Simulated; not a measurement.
TlBr under load (space group Cmmm), the program with r2SCAN+D4 with spin-orbit coupling, rigid bands. Condition of this run: uniaxial stress along [110] of 2 GPa (compression positive) (the target of the relaxation). Band gap 1.45 eV, N_c = 4.80e18 cm⁻³ and N_v = 1.02e19 cm⁻³ at 300 K, conductivity masses along z (a = (3.94, -0.22, 0.00) Å; b = (-0.22, 3.94, 0.00) Å; c = (0.00, 0.00, 4.11) Å) of 0.351 mₑ (electrons) and 0.371 mₑ (holes). Take k_BT = 0.02585 eV.

Q: What thermal injection velocity √(2k_BT/πm) limits a ballistic channel along the direction named?

A: 9.08e6 cm/s for electrons and 8.83e6 cm/s for holes, a ratio of √(m_h/m_e) = 1.03, for dilute carriers.

Q: What built-in voltage has an abrupt junction with N_A = 1e16 and N_D = 1e17 cm⁻³, all dopants ionised?

A: V_bi = E_g/e − (k_BT/e) ln(N_c N_v/(N_A N_D)) = 1.45 − 0.02585 × 10.80 = 1.17 V, for the computed gap.

Q: A film of it is 3 nm thick, with its normal along the direction named. Estimate the confinement energies in an infinite well.

A: ħ²π²/(2m t²) = 0.376 eV·nm²/(m/mₑ × t²) gives 119 meV for electrons and 113 meV for holes, so the gap would widen to about 1.68 eV. Finite barriers and nonparabolic bands lower this, and with several valleys or bands the heaviest mass along the normal sets the lowest level, not this average.

Rigid bands with the computed gap; masses take one relaxation time for all states. Geometry: cell and atoms relaxed with r2SCAN+D4.
